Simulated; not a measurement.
A structure of Au-slab on ZrN(111), Zr-ended-slab (a run towards one local minimum of the spacing) (the planes next to the gap being Zr below and Au above; layers strained to one cell) off equilibrium:

```
CELL_PARAMETERS angstrom
      5.55964     0.00000     0.00000
     -2.77982     4.81479     0.00000
      0.00000     0.00000    35.67200
ATOMIC_POSITIONS crystal
  Zr 0.33333 0.33333 0.25230
  Zr 0.66667 0.00000 0.25230
  Zr 0.00000 0.66667 0.25230
  N  0.33333 0.00000 0.28936
  N  0.66667 0.66667 0.28936
  N  0.00000 0.33333 0.28936
  Zr 0.00000 0.00000 0.32643
  Zr 0.33333 0.66667 0.32643
  Zr 0.66667 0.33333 0.32643
  N  0.33333 0.33333 0.36349
  N  0.66667 0.00000 0.36349
  N  0.00000 0.66667 0.36349
  Zr 0.33333 0.00000 0.40055
  Zr 0.66667 0.66667 0.40055
  Zr 0.00000 0.33333 0.40055
  N  0.00000 0.00000 0.43762
  N  0.33333 0.66667 0.43762
  N  0.66667 0.33333 0.43762
  Zr 0.33333 0.33333 0.47468
  Zr 0.66667 0.00000 0.47468
  Zr 0.00000 0.66667 0.47468
  Au 0.16667 0.33333 0.54864
  Au 0.16667 0.83333 0.54864
  Au 0.66667 0.33333 0.54864
  Au 0.66667 0.83333 0.54864
  Au 0.00000 0.00000 0.61500
  Au 0.00000 0.50000 0.61500
  Au 0.50000 0.00000 0.61500
  Au 0.50000 0.50000 0.61500
  Au 0.83333 0.16667 0.68135
  Au 0.83333 0.66667 0.68135
  Au 0.33333 0.16667 0.68135
  Au 0.33333 0.66667 0.68135
  Au 0.16667 0.33333 0.74771
  Au 0.16667 0.83333 0.74771
  Au 0.66667 0.33333 0.74771
  Au 0.66667 0.83333 0.74771
```

These are PBE+D3(BJ) (plane waves to 420 eV, PAW) values and carry that method's errors. Scalar-relativistic, without spin–orbit coupling. Its k-point mesh 7×7×1, Fermi–Dirac width 0.05 eV. A dipole correction is on.

Question: What forces act on the atoms (eV/Å, in the order given)?

Answer: 
| atom | Fx | Fy | Fz |
|---|---|---|---|
| Zr1 | 0.004 | 0.000 | 0.810 |
| Zr2 | -0.002 | 0.003 | 0.810 |
| Zr3 | -0.002 | -0.003 | 0.810 |
| N4 | 0.000 | 0.002 | -0.145 |
| N5 | 0.001 | -0.001 | -0.145 |
| N6 | -0.002 | -0.001 | -0.145 |
| Zr7 | 0.000 | 0.000 | -1.150 |
| Zr8 | 0.000 | 0.000 | -1.143 |
| Zr9 | 0.000 | 0.000 | -1.115 |
| N10 | 0.001 | -0.002 | 0.002 |
| N11 | 0.001 | 0.002 | 0.002 |
| N12 | -0.002 | 0.000 | 0.002 |
| Zr13 | 0.002 | 0.013 | 1.138 |
| Zr14 | 0.010 | -0.008 | 1.138 |
| Zr15 | -0.012 | -0.005 | 1.138 |
| N16 | 0.000 | 0.000 | 0.220 |
| N17 | 0.000 | 0.000 | 0.219 |
| N18 | 0.000 | 0.000 | 0.000 |
| Zr19 | 0.524 | 0.005 | -0.295 |
| Zr20 | -0.266 | 0.452 | -0.295 |
| Zr21 | -0.258 | -0.456 | -0.295 |
| Au22 | -0.466 | 0.016 | -1.024 |
| Au23 | 0.247 | 0.396 | -1.024 |
| Au24 | 0.000 | 0.000 | -1.722 |
| Au25 | 0.219 | -0.412 | -1.024 |
| Au26 | 0.000 | 0.000 | 0.208 |
| Au27 | -0.043 | -0.019 | 0.172 |
| Au28 | 0.005 | 0.047 | 0.172 |
| Au29 | 0.038 | -0.028 | 0.172 |
| Au30 | 0.018 | 0.018 | -0.151 |
| Au31 | -0.025 | 0.007 | -0.151 |
| Au32 | 0.006 | -0.025 | -0.151 |
| Au33 | 0.000 | 0.000 | -0.177 |
| Au34 | -0.007 | 0.003 | 0.786 |
| Au35 | 0.006 | 0.004 | 0.786 |
| Au36 | 0.000 | 0.000 | 0.785 |
| Au37 | 0.001 | -0.008 | 0.786 |
